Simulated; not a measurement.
## Ge2Sb2Te5, pressure series

Start from Ge₂Sb₂Te₅ (space group P-3m1, No. 164; a = 4.223 Å, c = 16.871 Å).

Cell and atoms are relaxed at each pressure.

All numbers come from PBEsol (PAW; 420 eV plane waves; spin-orbit coupling left out).

Q: Only one of these keeps a band gap. Which?
A. pressure 15 GPa
B. pressure −1 GPa
C. pressure 9 GPa

A: B, pressure −1 GPa. Computed: pressure 9 GPa: zero; pressure 15 GPa: zero; pressure −1 GPa: 0.33 eV

A case with no gap was solved on a k-mesh chosen for an insulator, which is coarse for it. With Sb and Te present, leaving out spin-orbit coupling can change the band edges. Load acts through the strain it causes; cell and atoms are relaxed under it. No phonon test of stability was made. Competing high-pressure phases were not computed. The final runs are not spin-polarised. A zero or small gap of Ge2Sb2Te5 can be the functional's error rather than a property of the material.
